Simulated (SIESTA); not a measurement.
**SIESTA run on CsI (P1, 2 atoms in the cell): self-consistent single point**

Method: GGA PBE, numerical atomic orbitals TZP, PseudoDojo PBE standard norm-conserving potentials (rewritten from UPF to PSML) in SIESTA.

This input was run:

```
# files in the folder: Cs.psml I.psml (PseudoDojo PBE standard)
SystemName  CsI
SystemLabel siesta

NumberOfAtoms                2
NumberOfSpecies              2
%block ChemicalSpeciesLabel
  1 55 Cs
  2 53 I
%endblock ChemicalSpeciesLabel
LatticeConstant              1.0 Ang
%block LatticeVectors
     4.665210000    0.000000000    0.000000000
     0.000000000    4.665210000    0.000000000
     0.000000000    0.000000000    4.665210000
%endblock LatticeVectors
AtomicCoordinatesFormat      Ang
%block AtomicCoordinatesAndAtomicSpecies
    -0.010114175   -0.017135316   -0.001390233  1
     2.342719175    2.349740316    2.333995233  2
%endblock AtomicCoordinatesAndAtomicSpecies

XC.functional                GGA
XC.authors                   PBE
PAO.BasisSize                TZP
PAO.EnergyShift              0.005 Ry
MeshCutoff                   400 Ry
%block kgrid.MonkhorstPack
    5   0   0  0.0
    0   5   0  0.0
    0   0   5  0.0
%endblock kgrid.MonkhorstPack
OccupationFunction           FD
ElectronicTemperature        0.05 eV

MaxSCFIterations             150
SCF.Mixer.Method             Pulay
SCF.Mixer.Weight             0.2
SCF.Mixer.History            6
SCF.DM.Tolerance             1.0E-04
Diag.ParallelOverK           true
WriteForces                  true
Charge.Mulliken              end
```

The program printed (abridged):

```
reinit: Reading from file input.fdf

reinit: System Name: CsI
reinit: System Label: siesta

coor:   Atomic-coordinates input format  =     Cartesian coordinates
coor:                                          (in Angstroms)

siesta: Atomic coordinates (Bohr) and species
siesta:     -0.01911  -0.03238  -0.00263  1        1
siesta:      4.42710   4.44037   4.41061  2        2

siesta: System type = bulk

initatomlists: Number of atoms, orbitals, and projectors:      2    27    50

siesta: ******************** Simulation parameters ****************************
redata: Spin configuration                          = none
redata: Time-Reversal Symmetry                      = T
redata: Number of Atomic Species                    =        2
redata: Mesh Cutoff                                 =   400.0000 Ry
redata: Net charge of the system                    =     0.0000 |e|
redata: Min. number of SCF Iter                     =        0
redata: Max. number of SCF Iter                     =      150
redata: SCF convergence failure will abort job
redata: SCF mix quantity                            = Hamiltonian
redata: Mix DM or H after convergence               =   F
redata: Recompute H after scf cycle                 =   F
redata: Mix DM in first SCF step                    =   T
redata: No kicks to SCF
redata: DM Mixing Weight for Kicks                  =     0.5000
redata: Require Harris convergence for SCF          =   F
redata: Harris energy tolerance for SCF             =     0.000100 eV
redata: Require DM convergence for SCF              =   T
redata: DM tolerance for SCF                        =     0.000100
redata: Require EDM convergence for SCF             =   F
redata: EDM tolerance for SCF                       =     0.001000 eV
redata: Require H convergence for SCF               =   T
redata: Hamiltonian tolerance for SCF               =     0.001000 eV
redata: Require (free) Energy convergence for SCF   =   F
redata: (free) Energy tolerance for SCF             =     0.000100 eV
redata: Using DFT-D3 dispersion                     =   F
redata: Using Saved Data (generic)                  =   F
redata: Method of Calculation                       = Diagonalization
redata: Electronic Temperature                      =   580.2259 K
redata: Number of TDED substeps                     =        3
redata: Dynamics option                             = Single-point calculation
redata: Save all siesta data in one NC              =   F
redata: ***********************************************************************

%block SCF.Mixers
  Pulay
%endblock SCF.Mixers

%block SCF.Mixer.Pulay
  # Mixing method
  method pulay
  variant stable

  # Mixing options
  weight 0.2000
  weight.linear 0.2000
  history 6
%endblock SCF.Mixer.Pulay

DM_history_depth set to one: no extrapolation allowed by default for geometry relaxation
Size of DM history Fstack: 1
Total number of electrons:    16.000000
Total ionic charge:    16.000000

* ProcessorY, Blocksize:    1  28

* Orbital distribution balance (max,min):    27    27

 Kpoints in:           75 . Kpoints trimmed:           63

siesta: k-grid: Number of k-points = 63
siesta: k-points from Monkhorst-Pack grid
siesta: k-cutoff (effective) =    11.663 Ang
siesta: k-point supercell and displacements
siesta: k-grid:     5     0     0      0.000
siesta: k-grid:     0     5     0      0.000
siesta: k-grid:     0     0     5      0.000

diag: Algorithm                                     = D&C
diag: Parallel over k                               =   F
diag: Use parallel 2D distribution                  =   F
diag: Parallel block-size                           = 28
diag: Parallel distribution                         =     1 x     1
diag: Used triangular part                          = Lower
diag: Absolute tolerance                            =  0.100E-15
diag: Orthogonalization factor                      =  0.100E-05
diag: Memory factor                                 =  1.0000

superc: Internal auxiliary supercell:     5 x     5 x     5  =     125
superc: Number of atoms, orbitals, and projectors:    250   3375   6250

                        Single-point calculation

superc: Internal auxiliary supercell:     5 x     5 x     5  =     125
superc: Number of atoms, orbitals, and projectors:    250   3375   6250

outcell: Unit cell vectors (Ang):
        4.665210    0.000000    0.000000
        0.000000    4.665210    0.000000
        0.000000    0.000000    4.665210

outcell: Cell vector modules (Ang)   :    4.665210    4.665210    4.665210
outcell: Cell angles (23,13,12) (deg):     90.0000     90.0000     90.0000
outcell: Cell volume (Ang**3)        :    101.5345
new_DM -- step:     1
Initializing Density Matrix...

Attempting to read DM from file... Failed...
DM filled with atomic data:

InitMesh: MESH = 60 x 60 x 60 = 216000
InitMesh: Mesh cutoff (required, used) =   400.000   457.154 Ry

stepf: Fermi-Dirac step function

        iscf     Eharris(eV)        E_KS(eV)     FreeEng(eV)     dDmax    Ef(eV) dHmax(eV)
   scf:    1     -990.492755     -990.222965     -990.222965  0.973552 -3.858836  2.038496
   scf:    2     -990.417661     -990.324614     -990.324614  0.040254 -4.173354  1.417457
   scf:    3     -990.450576     -990.402178     -990.402178  0.070391 -4.797414  0.227838
   scf:    4     -990.404483     -990.403621     -990.403621  0.043035 -3.752405  0.066860
   scf:    5     -990.403814     -990.403721     -990.403721  0.003389 -3.742838  0.045100
   scf:    6     -990.403880     -990.403813     -990.403813  0.004500 -3.721450  0.005436
   scf:    7     -990.403814     -990.403814     -990.403814  0.000392 -3.719279  0.003163
   scf:    8     -990.403814     -990.403814     -990.403814  0.000209 -3.719231  0.001434
   scf:    9     -990.403814     -990.403814     -990.403814  0.000198 -3.718170  0.000014
   scf:   10     -990.403814     -990.403814     -990.403814  0.000001 -3.718162  0.000001

SCF Convergence by DM+H criterion
max |DM_out - DM_in|         :     0.0000010004
max |H_out - H_in|      (eV) :     0.0000010958
SCF cycle converged after 10 iterations

Using DM_out to compute the final energy and forces

siesta: E_KS(eV) =             -990.4038

siesta: E_KS - E_eggbox =      -990.4038

siesta: Atomic forces (eV/Ang):
     1    0.014303    0.024974    0.001987
     2   -0.014190   -0.025232   -0.001999
   Tot    0.000112   -0.000258   -0.000012
   Max    0.025232
   Res    0.016705    sqrt( Sum f_i^2 / 3N )
   Max    0.025232    constrained

Stress tensor Voigt[x,y,z,yz,xz,xy] (kbar):       -0.88       -0.86       -0.88       -0.01       -0.00       -0.05
(Free)E + p*V (eV/cell)     -990.3485
Target enthalpy (eV/cell)     -990.4038

siesta: Program's energy decomposition (eV):
siesta: Ebs     =      -208.439126
siesta: Eions   =      1504.168868
siesta: Ena     =       433.885961
siesta: Ekin    =       227.124438
siesta: Enl     =       142.089671
siesta: Eso     =         0.000000
siesta: Edftu   =         0.000000
siesta: DEna    =         6.887303
siesta: DUscf   =         0.260105
siesta: DUext   =         0.000000
siesta: Ex      =      -269.904967
siesta: Ec      =       -26.577457
siesta: Exc     =      -296.482424
siesta: Eharris =      -990.403814
siesta: Etot    =      -990.403814
siesta: FreeEng =      -990.403814

siesta: Stress tensor (static) (eV/Ang**3):
siesta:    -0.000547   -0.000033   -0.000002
siesta:    -0.000033   -0.000539   -0.000004
siesta:    -0.000002   -0.000004   -0.000550

siesta: Cell volume =        101.534490 Ang**3

siesta: Pressure (static):
siesta:                Solid            Molecule  Units
siesta:           0.00000594          0.00000943  Ry/Bohr**3
siesta:           0.00054502          0.00086541  eV/Ang**3
siesta:           0.87321775          1.38653207  kBar

mulliken: Atomic and Orbital Populations:

Species: Cs
Atom  Qatom  Qorb
               5s      6s      6s      6s      5py     5pz     5px     6py
               6pz     6px
   1  8.699   1.880   0.341  -0.289   0.326   1.966   1.966   1.966   0.181
              0.181   0.181

Species: I
Atom  Qatom  Qorb
               5s      5s      5s      5py     5pz     5px     5py     5pz
               5px     5py     5pz     5px     5Pdxy   5Pdyz   5Pdz2   5Pdxz
               5Pdx2-y2
   2  7.301   1.726  -0.007   0.132   1.884   1.884   1.884  -0.147  -0.147
             -0.147   0.073   0.073   0.073   0.004   0.004   0.004   0.004

              0.004

mulliken: Qtot =       16.000

Mulliken Atomic Populations:
Atom #   charge [q] valence [e]  Species
     1     0.300829    8.699171  Cs
     2    -0.300829    7.300829  I
 Total     0.000000
```

The run converged in 10 iterations.

The starting cell comes from a database of computed structures (which also holds hypothetical and non-ambient phases and stackings), without a prior relaxation at this level. Its atoms were displaced at random from the sites of space group no. 221. Values carry the incompleteness of an atom-centred basis.
